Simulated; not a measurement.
Most stable of the computed structures of the (115) surface of diamond against the chemical potentials. Δμ(H) counts from half an H2 molecule at 0 K. Candidates: 2 pairs of surface atoms bonded, H on every dangling bond; 2 pairs of surface atoms bonded, H on 5 of 6 dangling bonds, none on a paired C at depth 0.7 Å; 2 pairs of surface atoms bonded, no caps; 2 pairs of surface atoms bonded, H on 5 of 6 dangling bonds, none on a paired C at depth 0.0 Å; 2 pairs of surface atoms bonded, H on all but both atoms of one pair (paired C at depth 0.7 Å); 2 pairs of surface atoms bonded, H on all but both atoms of one pair (paired C at depth 0.0 Å); unpaired: 0 pairs of surface atoms bonded, no caps. Reservoirs: C: graphite. These are constructed structures in small cells; real faces may alloy, dewet or reconstruct in larger ones, and not all known structures of the face are among them. Slabs of 56 C atoms a cell, Fermi-Dirac smearing of 0.025 eV. Bottom of the slabs: built like the top, H on every dangling bond, free. Relaxed from the named starts with such symmetry as they have, on meshes of like density; energies extrapolated to zero smearing; spin-polarised starts for most structures with bare dangling bonds; no spin-orbit coupling, no U. The names give the bonding at the start: surface atoms left unpaired and uncapped may bond as they relax, so "0 pairs" need not hold for the relaxed structure.

Calculation: PBE (plane waves to 420 eV, PAW).

```tsv
Δμ(H) (eV)	lowest structure
-2.0	unpaired: 0 pairs of surface atoms bonded, no caps
-1.5	2 pairs of surface atoms bonded, H on every dangling bond
-1.0	2 pairs of surface atoms bonded, H on every dangling bond
-0.5	2 pairs of surface atoms bonded, H on every dangling bond
0.0	2 pairs of surface atoms bonded, H on every dangling bond
```

The structure with H on every dangling bond holds the most H of the candidates, so once it is lowest it stays lowest as Δμ(H) rises.
